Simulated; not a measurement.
Start of a relaxation of arsenene on arsenene on arsenene on arsenene (facing As atop As, which symmetry holds and which is mostly a maximum against sliding; arsenene a predicted or substrate-bound sheet, here free):

```xyz
8
Lattice="3.5718 0.0000 0.0000 -1.7859 3.0933 0.0000 0.0000 0.0000 33.6500" Properties=species:S:1:pos:R:3 pbc="T T T"
As     0.0000     2.0622     9.0000
As     1.7859     1.0311    10.4000
As     1.7859     1.0311    13.7500
As     0.0000     2.0622    15.1500
As     0.0000     2.0622    18.5000
As     1.7859     1.0311    19.9000
As     1.7859     1.0311    23.2500
As     0.0000     2.0622    24.6500
```

These are PBE+D3(BJ) (plane waves to 420 eV, PAW) values and carry that method's errors. No spin–orbit coupling. Its k-point mesh 9×9×1, Fermi–Dirac width 0.01 eV. A dipole correction is on.

Held fixed: the whole cell; free forces relaxed under 0.012 eV/Å.

Q: What does it relax into, and how much energy is released?

A: The energy falls by 0.151 eV, and the end has space group P-6m2, which the start had and the run cannot lower; the largest move of an atom within the cell is 0.702 Å (As7).

```xyz
8
Lattice="3.5718 0.0000 0.0000 -1.7859 3.0933 0.0000 0.0000 0.0000 33.6500" Properties=species:S:1:pos:R:3 pbc="T T T"
As     0.0000     2.0622     8.3000
As     1.7859     1.0311     9.6979
As     1.7859     1.0311    13.5234
As     0.0000     2.0622    14.9210
As     0.0000     2.0622    18.7290
As     1.7859     1.0311    20.1266
As     1.7859     1.0311    23.9521
As     0.0000     2.0622    25.3500
```
